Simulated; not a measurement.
A frame of ab initio MD of molten Si71 on silicon (001), 1312 fs into this leg, kinetic temperature 1864 K, at a set volume with crystal atoms held. The leg lasts 1.3 ps and starts with fresh velocities, so the frame isn't in equilibrium. It is a model cell: composition and starting density were chosen by hand.

```yaml
crystal:
  lattice:
    - [11.60360, 0.00000, 0.00000]
    - [0.00000, 11.60360, 0.00000]
    - [0.00000, 0.00000, 22.15532]
  atoms:
    - { symbol: Si, position: [0.00000, 0.00000, 0.01354] }
    - { symbol: Si, position: [0.00000, 0.33334, 0.01354] }
    - { symbol: Si, position: [0.00000, 0.66669, 0.01354] }
    - { symbol: Si, position: [0.33334, 0.00000, 0.01354] }
    - { symbol: Si, position: [0.33334, 0.33334, 0.01354] }
    - { symbol: Si, position: [0.33334, 0.66669, 0.01354] }
    - { symbol: Si, position: [0.66669, 0.00000, 0.01354] }
    - { symbol: Si, position: [0.66669, 0.33334, 0.01354] }
    - { symbol: Si, position: [0.66669, 0.66669, 0.01354] }
    - { symbol: Si, position: [0.00000, 0.16667, 0.07529] }
    - { symbol: Si, position: [0.00000, 0.50002, 0.07529] }
    - { symbol: Si, position: [0.00000, 0.83336, 0.07529] }
    - { symbol: Si, position: [0.33334, 0.16667, 0.07529] }
    - { symbol: Si, position: [0.33334, 0.50002, 0.07529] }
    - { symbol: Si, position: [0.33334, 0.83336, 0.07529] }
    - { symbol: Si, position: [0.66669, 0.16667, 0.07529] }
    - { symbol: Si, position: [0.66669, 0.50002, 0.07529] }
    - { symbol: Si, position: [0.66669, 0.83336, 0.07529] }
    - { symbol: Si, position: [0.16667, 0.16667, 0.13699] }
    - { symbol: Si, position: [0.16667, 0.50002, 0.13699] }
    - { symbol: Si, position: [0.16667, 0.83336, 0.13699] }
    - { symbol: Si, position: [0.50002, 0.16667, 0.13699] }
    - { symbol: Si, position: [0.50002, 0.50002, 0.13699] }
    - { symbol: Si, position: [0.50002, 0.83336, 0.13699] }
    - { symbol: Si, position: [0.83336, 0.16667, 0.13699] }
    - { symbol: Si, position: [0.83336, 0.50002, 0.13699] }
    - { symbol: Si, position: [0.83336, 0.83336, 0.13699] }
    - { symbol: Si, position: [0.16667, 0.00000, 0.19869] }
    - { symbol: Si, position: [0.16667, 0.33334, 0.19869] }
    - { symbol: Si, position: [0.16667, 0.66669, 0.19869] }
    - { symbol: Si, position: [0.50002, 0.00000, 0.19869] }
    - { symbol: Si, position: [0.50002, 0.33334, 0.19869] }
    - { symbol: Si, position: [0.50002, 0.66669, 0.19869] }
    - { symbol: Si, position: [0.83336, 0.00000, 0.19869] }
    - { symbol: Si, position: [0.83336, 0.33334, 0.19869] }
    - { symbol: Si, position: [0.83336, 0.66669, 0.19869] }
    - { symbol: Si, position: [0.00000, 0.00000, 0.26043] }
    - { symbol: Si, position: [0.00000, 0.33334, 0.26043] }
    - { symbol: Si, position: [0.00000, 0.66669, 0.26043] }
    - { symbol: Si, position: [0.33334, 0.00000, 0.26043] }
    - { symbol: Si, position: [0.33334, 0.33334, 0.26043] }
    - { symbol: Si, position: [0.33334, 0.66669, 0.26043] }
    - { symbol: Si, position: [0.66669, 0.00000, 0.26043] }
    - { symbol: Si, position: [0.66669, 0.33334, 0.26043] }
    - { symbol: Si, position: [0.66669, 0.66669, 0.26043] }
    - { symbol: Si, position: [0.00000, 0.16667, 0.32218] }
    - { symbol: Si, position: [0.00000, 0.50002, 0.32218] }
    - { symbol: Si, position: [0.00000, 0.83336, 0.32218] }
    - { symbol: Si, position: [0.33334, 0.16667, 0.32218] }
    - { symbol: Si, position: [0.33334, 0.50002, 0.32218] }
    - { symbol: Si, position: [0.33334, 0.83336, 0.32218] }
    - { symbol: Si, position: [0.66669, 0.16667, 0.32218] }
    - { symbol: Si, position: [0.66669, 0.50002, 0.32218] }
    - { symbol: Si, position: [0.66669, 0.83336, 0.32218] }
    - { symbol: Si, position: [0.16667, 0.16667, 0.38388] }
    - { symbol: Si, position: [0.16667, 0.50002, 0.38388] }
    - { symbol: Si, position: [0.16667, 0.83336, 0.38388] }
    - { symbol: Si, position: [0.50002, 0.16667, 0.38388] }
    - { symbol: Si, position: [0.50002, 0.50002, 0.38388] }
    - { symbol: Si, position: [0.50002, 0.83336, 0.38388] }
    - { symbol: Si, position: [0.83336, 0.16667, 0.38388] }
    - { symbol: Si, position: [0.83336, 0.50002, 0.38388] }
    - { symbol: Si, position: [0.83336, 0.83336, 0.38388] }
    - { symbol: Si, position: [0.05711, 0.72262, 0.45556] }
    - { symbol: Si, position: [0.31303, 0.25655, 0.60473] }
    - { symbol: Si, position: [0.91345, 0.01203, 0.73012] }
    - { symbol: Si, position: [0.86530, 0.49473, 0.86255] }
    - { symbol: Si, position: [0.56734, 0.70669, 0.86254] }
    - { symbol: Si, position: [0.11561, 0.57292, 0.74201] }
    - { symbol: Si, position: [0.09979, 0.90193, 0.75835] }
    - { symbol: Si, position: [0.82946, 0.32595, 0.44519] }
    - { symbol: Si, position: [0.92166, 0.27290, 0.68944] }
    - { symbol: Si, position: [0.98400, 0.39722, 0.49517] }
    - { symbol: Si, position: [0.11334, 0.31457, 0.62463] }
    - { symbol: Si, position: [0.10458, 0.86878, 0.92935] }
    - { symbol: Si, position: [0.85731, 0.99341, 0.44432] }
    - { symbol: Si, position: [0.46443, 0.68531, 0.72591] }
    - { symbol: Si, position: [0.93889, 0.94345, 0.57382] }
    - { symbol: Si, position: [0.01303, 0.06272, 0.63567] }
    - { symbol: Si, position: [0.29586, 0.19498, 0.71544] }
    - { symbol: Si, position: [0.47261, 0.06988, 0.70503] }
    - { symbol: Si, position: [0.41515, 0.64688, 0.60887] }
    - { symbol: Si, position: [0.71406, 0.13945, 0.59254] }
    - { symbol: Si, position: [0.67667, 0.36761, 0.50342] }
    - { symbol: Si, position: [0.29302, 0.98350, 0.89920] }
    - { symbol: Si, position: [0.84803, 0.66672, 0.44148] }
    - { symbol: Si, position: [0.26799, 0.51442, 0.80934] }
    - { symbol: Si, position: [0.28182, 0.46440, 0.59399] }
    - { symbol: Si, position: [0.51697, 0.32646, 0.44733] }
    - { symbol: Si, position: [0.00072, 0.90384, 0.85177] }
    - { symbol: Si, position: [0.90591, 0.10667, 0.93582] }
    - { symbol: Si, position: [0.77226, 0.38916, 0.66723] }
    - { symbol: Si, position: [0.78569, 0.62831, 0.78753] }
    - { symbol: Si, position: [0.17449, 0.56246, 0.48804] }
    - { symbol: Si, position: [0.85718, 0.64003, 0.93727] }
    - { symbol: Si, position: [0.51397, 0.87411, 0.95802] }
    - { symbol: Si, position: [0.41233, 0.98699, 0.61167] }
    - { symbol: Si, position: [0.82193, 0.77161, 0.86395] }
    - { symbol: Si, position: [0.70354, 0.05766, 0.77969] }
    - { symbol: Si, position: [0.49153, 0.42011, 0.99929] }
    - { symbol: Si, position: [0.71280, 0.70983, 0.51935] }
    - { symbol: Si, position: [0.33394, 0.08538, 0.50855] }
    - { symbol: Si, position: [0.15864, 0.34972, 0.45087] }
    - { symbol: Si, position: [0.68777, 0.52203, 0.57287] }
    - { symbol: Si, position: [0.56903, 0.55754, 0.65950] }
    - { symbol: Si, position: [0.32211, 0.87615, 0.76041] }
    - { symbol: Si, position: [0.83629, 0.32778, 0.94110] }
    - { symbol: Si, position: [0.33260, 0.33613, 0.50373] }
    - { symbol: Si, position: [0.58574, 0.26641, 0.61432] }
    - { symbol: Si, position: [0.16591, 0.25879, 0.79972] }
    - { symbol: Si, position: [0.71650, 0.99401, 0.89634] }
    - { symbol: Si, position: [0.06386, 0.09041, 0.80842] }
    - { symbol: Si, position: [0.53945, 0.95190, 0.85384] }
    - { symbol: Si, position: [0.56064, 0.89608, 0.73911] }
    - { symbol: Si, position: [0.08371, 0.38134, 0.72197] }
    - { symbol: Si, position: [0.09434, 0.51396, 0.63399] }
    - { symbol: Si, position: [0.18657, 0.98291, 0.44408] }
    - { symbol: Si, position: [0.38328, 0.70349, 0.81612] }
    - { symbol: Si, position: [0.36064, 0.62426, 0.49878] }
    - { symbol: Si, position: [0.34213, 0.81268, 0.64173] }
    - { symbol: Si, position: [0.09979, 0.83958, 0.54557] }
    - { symbol: Si, position: [0.49311, 0.44989, 0.57149] }
    - { symbol: Si, position: [0.46052, 0.00308, 0.44202] }
    - { symbol: Si, position: [0.50974, 0.61187, 0.94971] }
    - { symbol: Si, position: [0.16131, 0.33469, 0.95779] }
    - { symbol: Si, position: [0.92815, 0.44090, 0.59471] }
    - { symbol: Si, position: [0.57340, 0.84464, 0.52484] }
    - { symbol: Si, position: [0.08504, 0.50016, 0.87868] }
    - { symbol: Si, position: [0.54433, 0.66299, 0.43811] }
    - { symbol: Si, position: [0.19603, 0.16256, 0.89842] }
    - { symbol: Si, position: [0.16857, 0.67505, 0.94107] }
    - { symbol: Si, position: [0.74363, 0.96206, 0.53830] }
    - { symbol: Si, position: [0.21064, 0.03841, 0.64287] }
    - { symbol: Si, position: [0.02543, 0.11016, 0.49186] }
```

Level of theory: PBE, scalar-relativistic without spin-orbit coupling (plane waves to 420 eV, PAW). Sampling: the zone centre alone; Fermi-Dirac width 0.1 eV; no spin polarisation. One k-point is coarse where levels lie close to the Fermi energy, as here: forces can move by some tenths of an eV/Å on a denser mesh.

Predict the force on each atom.


| atom | Fx | Fy | Fz |
|---|---|---|---|
| Si1 | 0.30 | -0.48 | -0.40 |
| Si2 | -1.19 | -0.02 | 0.07 |
| Si3 | 0.70 | -0.16 | -0.43 |
| Si4 | 0.36 | -0.45 | -0.94 |
| Si5 | -2.20 | -0.99 | 0.32 |
| Si6 | 0.18 | -0.20 | -1.22 |
| Si7 | -0.19 | -0.38 | -0.76 |
| Si8 | 0.56 | 0.04 | -0.41 |
| Si9 | 0.81 | -0.60 | -0.64 |
| Si10 | 0.19 | -0.05 | 0.02 |
| Si11 | 0.03 | 0.20 | 0.05 |
| Si12 | -0.64 | -0.04 | -0.02 |
| Si13 | 0.15 | -0.08 | -0.12 |
| Si14 | -0.24 | 0.19 | 0.34 |
| Si15 | -0.06 | 0.16 | -0.30 |
| Si16 | -0.10 | 0.06 | -0.26 |
| Si17 | 0.52 | 0.18 | 0.39 |
| Si18 | 0.33 | -0.01 | -0.24 |
| Si19 | -0.03 | 0.09 | 0.05 |
| Si20 | -0.19 | 0.04 | 0.17 |
| Si21 | -0.03 | -0.04 | 0.01 |
| Si22 | -0.06 | 0.00 | -0.01 |
| Si23 | 0.14 | 0.04 | -0.02 |
| Si24 | -0.02 | -0.01 | 0.03 |
| Si25 | 0.03 | -0.23 | 0.02 |
| Si26 | -0.04 | 0.04 | 0.10 |
| Si27 | 0.09 | -0.10 | 0.14 |
| Si28 | -0.04 | 0.04 | -0.03 |
| Si29 | 0.01 | 0.07 | 0.08 |
| Si30 | -0.01 | -0.14 | 0.04 |
| Si31 | 0.09 | -0.01 | -0.04 |
| Si32 | -0.01 | 0.06 | -0.01 |
| Si33 | 0.01 | -0.02 | 0.06 |
| Si34 | -0.02 | 0.02 | -0.10 |
| Si35 | -0.01 | 0.13 | -0.01 |
| Si36 | 0.05 | -0.01 | 0.03 |
| Si37 | -0.15 | -0.05 | -0.04 |
| Si38 | 0.04 | -0.05 | -0.05 |
| Si39 | 0.02 | 0.04 | 0.03 |
| Si40 | -0.03 | 0.06 | 0.12 |
| Si41 | 0.02 | -0.01 | -0.09 |
| Si42 | -0.05 | 0.07 | -0.04 |
| Si43 | 0.07 | 0.01 | -0.02 |
| Si44 | 0.06 | 0.02 | -0.04 |
| Si45 | 0.04 | -0.07 | 0.07 |
| Si46 | 0.20 | -0.03 | 0.00 |
| Si47 | 0.01 | 0.11 | 0.11 |
| Si48 | 0.02 | 0.39 | -0.33 |
| Si49 | -0.02 | 0.32 | -0.01 |
| Si50 | 0.02 | 0.14 | 0.12 |
| Si51 | 0.11 | -0.63 | -0.10 |
| Si52 | -0.11 | 0.02 | -0.10 |
| Si53 | -0.12 | -0.04 | -0.21 |
| Si54 | -0.13 | 0.37 | -0.09 |
| Si55 | -0.19 | -0.08 | 0.97 |
| Si56 | 0.10 | 0.11 | -0.31 |
| Si57 | -0.63 | -1.21 | -0.70 |
| Si58 | 0.28 | -0.30 | -0.32 |
| Si59 | 0.29 | -0.97 | -0.17 |
| Si60 | -0.02 | 0.12 | -0.05 |
| Si61 | -0.21 | -1.07 | -0.15 |
| Si62 | -0.14 | -0.50 | -0.05 |
| Si63 | 0.09 | -0.23 | -0.55 |
| Si64 | 0.03 | -0.38 | 0.67 |
| Si65 | -0.03 | -0.08 | 0.61 |
| Si66 | 0.33 | 0.78 | 0.62 |
| Si67 | 0.84 | -0.38 | 1.15 |
| Si68 | 0.21 | 0.78 | -0.76 |
| Si69 | -0.12 | 0.50 | -0.22 |
| Si70 | 0.35 | 0.38 | -0.11 |
| Si71 | 0.37 | 0.62 | -0.82 |
| Si72 | 0.65 | -1.49 | -0.13 |
| Si73 | 0.63 | 0.12 | 0.48 |
| Si74 | 0.08 | -1.10 | -0.86 |
| Si75 | 2.57 | 0.59 | 2.19 |
| Si76 | 0.11 | 1.34 | 0.65 |
| Si77 | 0.80 | 0.92 | -1.54 |
| Si78 | -1.37 | -1.25 | -1.96 |
| Si79 | 0.30 | 2.10 | 1.84 |
| Si80 | -0.66 | -0.92 | -0.32 |
| Si81 | -0.08 | 0.42 | -0.17 |
| Si82 | -0.73 | -0.88 | -1.35 |
| Si83 | 1.51 | -0.65 | -0.41 |
| Si84 | -0.39 | -0.61 | 1.50 |
| Si85 | -0.11 | -0.34 | 0.82 |
| Si86 | 0.95 | 0.56 | 0.17 |
| Si87 | -0.73 | 0.24 | -0.13 |
| Si88 | 0.11 | 0.67 | -0.04 |
| Si89 | -1.57 | 0.93 | -0.25 |
| Si90 | -2.28 | 0.09 | -1.89 |
| Si91 | -1.11 | 0.11 | -1.00 |
| Si92 | -1.47 | 0.56 | -1.04 |
| Si93 | -0.48 | -0.11 | -0.02 |
| Si94 | -0.92 | 0.14 | -0.06 |
| Si95 | -0.85 | 0.24 | 1.91 |
| Si96 | 0.06 | 0.79 | -0.10 |
| Si97 | -0.18 | 0.82 | -1.28 |
| Si98 | 0.22 | 1.81 | -0.34 |
| Si99 | -0.03 | -0.70 | -0.36 |
| Si100 | 2.29 | 0.93 | -1.50 |
| Si101 | -0.15 | -1.70 | -0.86 |
| Si102 | -0.30 | -0.44 | 0.67 |
| Si103 | -0.13 | -1.65 | -0.69 |
| Si104 | 1.30 | 0.41 | -0.27 |
| Si105 | 0.36 | -0.51 | 0.32 |
| Si106 | -0.24 | -0.14 | -0.64 |
| Si107 | 0.43 | -0.61 | 0.72 |
| Si108 | 0.75 | -0.40 | -0.13 |
| Si109 | -0.81 | 1.76 | 0.36 |
| Si110 | 1.33 | 0.36 | -0.14 |
| Si111 | 1.76 | -0.35 | 0.83 |
| Si112 | -0.97 | -0.92 | 0.07 |
| Si113 | -0.99 | -0.99 | -0.62 |
| Si114 | -0.13 | -0.03 | 1.13 |
| Si115 | -0.01 | -0.82 | 1.50 |
| Si116 | 0.90 | 1.54 | 0.37 |
| Si117 | 0.03 | 2.48 | 1.74 |
| Si118 | -1.14 | -0.49 | 1.24 |
| Si119 | 1.83 | -0.07 | 0.83 |
| Si120 | -1.05 | 0.66 | 1.41 |
| Si121 | 0.60 | 0.36 | -0.74 |
| Si122 | -0.60 | -0.36 | 0.32 |
| Si123 | 0.62 | -1.04 | -0.36 |
| Si124 | -0.72 | -0.06 | 1.78 |
| Si125 | 0.21 | 0.36 | -1.45 |
| Si126 | -0.74 | -0.48 | -0.02 |
| Si127 | -0.56 | 1.58 | 0.48 |
| Si128 | 1.17 | -0.08 | 0.39 |
| Si129 | -0.57 | 0.60 | 1.19 |
| Si130 | -0.74 | 0.49 | -0.68 |
| Si131 | -0.87 | -0.44 | 1.03 |
| Si132 | 0.13 | 0.19 | -0.38 |
| Si133 | 1.05 | 0.70 | 0.67 |
| Si134 | -0.05 | -1.33 | 0.02 |
(forces in eV/Å)
